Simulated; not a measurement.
Bi: Bi → Ir

Take Bi in the A7 type structure (space group R-3m, No. 166; a = 4.521 Å, c = 12.028 Å (hexagonal axes); layered) as the base.

Now apply this change: Ir takes the place of Bi on all its sites; the structure is relaxed again.

Method: r2SCAN+rVV10 (plane waves to 500 eV, PAW, scalar-relativistic without spin-orbit coupling). k-mesh 18×18×18 (Γ-centred); smearing 0.05 eV (Fermi–Dirac), for the changed cell.

The volume per atom shrinks by 19.04 Å³ to 16.44 Å³ and the density increases by 9.63 g/cm³ to 19.41 g/cm³. The shortest interatomic distance falls by 52.5 pm (306.8 pm → 254.3 pm) and the band gap remains zero.

Final structure:

```xyz
1
Lattice="2.5429 0.0000 0.0000 0.0000 2.5429 0.0000 0.0000 0.0000 2.5429" Properties=species:S:1:pos:R:3 pbc="T T T"
Ir     1.2714     1.2714     1.2714
```

Cost of the whole job for the changed cell (relaxation, final SCF and bands): about 2.0 core-minutes (a rough figure).

With Bi present, leaving out spin-orbit coupling can change the band edges. Stability against distortions was not tested. As relaxed here, Ir is a hypothetical phase, not in the database extracts checked. The final runs are not spin-polarised. Ir (to Pm-3m) changed shape or symmetry markedly on relaxing and may have left the parent's structure type.

The program is a code for electronic structure.
